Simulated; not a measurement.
## KZnF3: response to strain

Take KZnF3 in the cubic perovskite structure (space group Pm-3m, No. 221; a = 4.127 Å) as the base. Axes: x, y, z lie along the cube axes.

Strains are applied to the cell and any free atomic positions relax; under biaxial strain the out-of-plane vector relaxes too.

The values are results of PBE (PAW; 420 eV plane waves; spin-orbit coupling left out), not measurements.

```tsv
biaxial strain, plane normal [001], relaxed out of plane (%)	out-of-plane strain (%)
-3	2.74
-2.4	?
-1.8	1.58
-1.2	1.03
-0.6	0.51
0	0.00
```

**Question.** Fit ε⊥ = −νε + γε² (strains in %) to the rows shown and predict the withheld row.

**Answer.** Least squares on the printed values gives ν = 0.83 (the biaxial Poisson response) and γ = 0.029 (largest residual 0.00 %); this predicts 2.15 %, and the run gives 2.15 %, in agreement.

No phonon test of stability was made. Many cubic perovskites are stable only at high temperature; tilts and polar distortions were not tested.
